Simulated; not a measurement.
A self-consistent single point of a (111) slab of WC (cut from a parent of space group no. 187; 8 atoms in the cell) with the unnamed code

Method: PBE, PAW files (plane waves; the unnamed code).

The input file:

Unnamed-code input:
```yaml
# WC
crystal:
  lattice:
    - [4.069272, 0.000000, 0.000000]
    - [0.935520, 3.960276, 0.000000]
    - [0.000000, 0.000000, 14.540200]
  atoms:
    - { symbol: W, position_ang: [2.082259, 1.647685, 5.648606] }
    - { symbol: W, position_ang: [4.062365, 3.214536, 6.945795] }
    - { symbol: W, position_ang: [1.037679, 0.821112, 8.242999] }
    - { symbol: W, position_ang: [3.017779, 2.387959, 9.540203] }
    - { symbol: C, position_ang: [4.116896, 2.184354, 4.999997] }
    - { symbol: C, position_ang: [2.027730, 3.751205, 6.297201] }
    - { symbol: C, position_ang: [3.072315, 1.357777, 7.594405] }
    - { symbol: C, position_ang: [0.983144, 2.924628, 8.891594] }
kpoints:
  mp_grid: { grid: [5, 5, 1] }
hamiltonian:
  xc: pbe
  pseudopotentials: { paw: { folder: ./paw }, kind: paw }
scf:
  occupations: { method: fermi_dirac, width: 0.05 }
output:
  forces: true
  eigenvalues: true
  stress: true
```

Output, abridged:

```
WARN basis.ecutwfc = 420 eV, the default
WARN dft: RAYON_NUM_THREADS=1 ignored (pool sized by the plan → 1); use --threads N
Pseudopotentials: kind: paw
Pseudopotential: W, paw, valence charge 14
Pseudopotential: C, paw, valence charge 4
Crystal: 8 atoms, lattice volume = 234.322 Å³
Basis set: ecut = 420 eV, 4607 PW (Γ), exchange–correlation on 60×60×200 points (8 copies of the dense FFT grid, shifted against one another)
Bands: 44, of which v1, the nominal top of the filled ones, is band 36 counted from 1 (35 counted from 0)
Symmetry: 1 space group operations
Space group: P1 (ITA 1), of the structure as read, at distance tolerance 6.2e-5 Å
k-points: 13 of 25 (time reversal used)
Initial density: superposition of atomic densities (neutral atoms: chi_scale 0, normalization atom)
Initial wavefunctions: pseudopotential atomic-orbital guess
Eigensolver: davidson
Functional: x = pbe(κ = 0.804, μ = 0.2195149727645171), c = pbe(β = 0.06672455060314922)
SCF iter   1: F=—  HF=-42548.943250 eV  |F-HF|=—  |Δ(HF+E_count)|=         —  Δρ=9.85e-2  dr2=6.00e1  ethr=3.10e-3  ⟨swp⟩=8.0  Hψ=2834  notcnv=0
all-band conjugate gradients solve this SCF's bands
preconditioner: auto → LDOS
SCF iter   2: F=—  HF=-42557.972322 eV  |F-HF|=—  |Δ(HF+E_count)|=    9.03e0  Δρ=1.52e-1  dr2=1.61e2  ethr=3.10e-3  ⟨swp⟩=8.4  Hψ=1973  notcnv=0  defer=20  recentre
SCF iter   3: F=—  HF=-42539.814700 eV  |F-HF|=—  |Δ(HF+E_count)|=    1.82e1  Δρ=2.11e-2  dr2=3.80e0  ethr=3.10e-3  ⟨swp⟩=5.8  Hψ=1890  notcnv=0  defer=6
SCF iter   4: F=—  HF=-42539.310072 eV  |F-HF|=—  |Δ(HF+E_count)|=   5.05e-1  Δρ=7.76e-3  dr2=4.49e-1  ethr=3.10e-3  ⟨swp⟩=2.1  Hψ=763  notcnv=0  defer=10
SCF iter   5: F=—  HF=-42539.290910 eV  |F-HF|=—  |Δ(HF+E_count)|=   1.92e-2  Δρ=3.37e-3  dr2=1.18e-1  ethr=6.23e-4  ⟨swp⟩=3.3  Hψ=983  notcnv=0  defer=10
SCF iter   6: F=—  HF=-42539.282228 eV  |F-HF|=—  |Δ(HF+E_count)|=   8.68e-3  Δρ=1.41e-3  dr2=1.43e-2  ethr=1.63e-4  ⟨swp⟩=2.2  Hψ=682  notcnv=0  defer=10
SCF iter   7: F=—  HF=-42539.281925 eV  |F-HF|=—  |Δ(HF+E_count)|=   3.03e-4  Δρ=3.69e-4  dr2=5.14e-4  ethr=1.99e-5  ⟨swp⟩=2.0  Hψ=768  notcnv=0  defer=10
SCF iter   8: F=—  HF=-42539.281930 eV  |F-HF|=—  |Δ(HF+E_count)|=   5.07e-6  Δρ=1.15e-4  dr2=1.16e-4  ethr=7.14e-7  ⟨swp⟩=2.8  Hψ=1153  notcnv=0  defer=10
SCF iter   9: F=—  HF=-42539.281923 eV  |F-HF|=—  |Δ(HF+E_count)|=   6.75e-6  Δρ=3.97e-5  dr2=2.36e-5  ethr=1.61e-7  ⟨swp⟩=2.9  Hψ=900  notcnv=0  defer=10
SCF iter  10: F=—  HF=-42539.281993 eV  |F-HF|=—  |Δ(HF+E_count)|=   6.92e-5  Δρ=1.37e-5  dr2=9.43e-7  ethr=3.28e-8  ⟨swp⟩=2.0  Hψ=790  notcnv=0  defer=10
SCF iter  11: F=-42539.281993 eV  HF=-42539.281993 eV  |F-HF|=8.79e-9  |Δ(HF+E_count)|=   9.53e-8  Δρ=4.75e-6  dr2=9.23e-8  ethr=1.39e-10  ⟨swp⟩=14.2  Hψ=3716  notcnv=0
SCF 1 converged in 11 iterations: F = -42539.281993 eV  dr2 = 9.23e-8
SCF converged after 11 iterations
Free energy (F): -42539.281993 eV
Harris-Foulkes:  -42539.281993 eV  (|F-HF|=8.79e-9)
Internal energy: -42539.233288 eV  (E = F + TS)
E sigma→0 (E₀):  -42539.257640 eV
Entropy (-TS):   -0.048705 eV (-6.088 meV/atom)
Fermi energy:    4.598324 eV
--- Per-component energies (eV) ---
  E_band       = -1372.693745
  E_kinetic    = 2004.679770
  E_local      = -31492.461652  (includes V_loc(G=0)·N_el)
  E_nonlocal   = -6.921283
  E_hartree    = 14969.737436
  E_xc         = -1247.458601
  E_vxc        = -1142.129298  (∫ρ·V_xc dr)
  E_paw        = -34707.520427  (= ΣΔE_a)
  E_vpaw       = -675.328711  (= ΣTr[D̂ρ^β])
  E_aug_tail   = 0.000662  (compensation charges beyond the density's cutoff)
  E_ewald      = 7940.710808
  E_smearing   = -0.048705  (= −TS)
  E_closure    = -0.000000  (closes the sum)
  Σ components = -42539.281993   (vs F -42539.281993, Δ=0.00e0)
--- Forces (eV/Å), atoms counted from 1 ---
  atom   1  W     -0.73220212     1.60490117    -0.87625519
  atom   2  W      0.15837751    -0.77504344    -0.46967301
  atom   3  W      0.18886035    -0.60784991     0.13638292
  atom   4  W     -0.17304388     0.66066309    -2.81918987
  atom   5  C     -0.21233534    -1.13125687     1.84790397
  atom   6  C      0.78452299     0.23789965     0.79974323
  atom   7  C     -0.42108618     0.42856001     0.85826905
  atom   8  C      0.40694072    -0.41796897     0.52292035
  max |Σ_I F_I| component: 1.01e-4 eV/Å
--- Stress (GPa, compression-positive) ---
      -10.016512      -1.800330       0.799195
       -1.800330      -7.591465       0.242722
        0.799195       0.242721      -5.870003
  P = ⅓ Tr σ = -7.8260 GPa (-78.260 kbar)
  The stress holds the Pulay correction. Without it, at fixed plane waves, as pw.x and ABINIT print it: P = -7.9015 GPa
--- Band table (eV; the first three rows and the last of 13) ---
  k-point 0: bands = ["-69.8072", "-69.7654", "-69.5233", "-69.4350", "-34.2677", "-34.1731", "-34.1585", "-34.0128", "-33.9274", "-33.9107", "-33.8150", "-33.7313", "-33.7106", "-33.6116", "-33.5436", "-33.5096", "-8.8929", "-6.6159", "-6.4280", [...]
  k-point 1: bands = ["-69.8065", "-69.7649", "-69.5222", "-69.4371", "-34.2804", "-34.1929", "-34.1503", "-33.9986", "-33.9557", "-33.8977", "-33.8240", "-33.7321", "-33.7090", "-33.5920", "-33.5493", "-33.5082", "-8.5223", "-6.4902", "-6.3694", [...]
  k-point 2: bands = ["-69.8055", "-69.7640", "-69.5203", "-69.4406", "-34.2997", "-34.2129", "-34.1557", "-34.0130", "-33.9217", "-33.8907", "-33.8289", "-33.7631", "-33.6948", "-33.6162", "-33.5410", "-33.4820", "-7.6209", "-6.6408", "-6.1782", [...]
  k-point 12: bands = ["-69.8051", "-69.7637", "-69.5193", "-69.4420", "-34.3097", "-34.2077", "-34.1521", "-34.0569", "-33.9540", "-33.8896", "-33.8119", "-33.7688", "-33.6834", "-33.5859", "-33.5438", "-33.4787", "-7.2599", "-6.4652", "-6.0690", [...]
```

The run converged in 11 iterations.

The starting cell comes from a database of computed structures (which also holds hypothetical and non-ambient phases and stackings), without a prior relaxation at this level. The slab is cut from that crystal, and its faces are unrelaxed. Its lattice was rescaled in the plane by a random factor within 2.5 % of one. Spin-orbit coupling is off. Spin polarisation is off. The two faces of this cut differ, and no dipole correction was used. Forces in this geometry exceed 1 eV/Å.
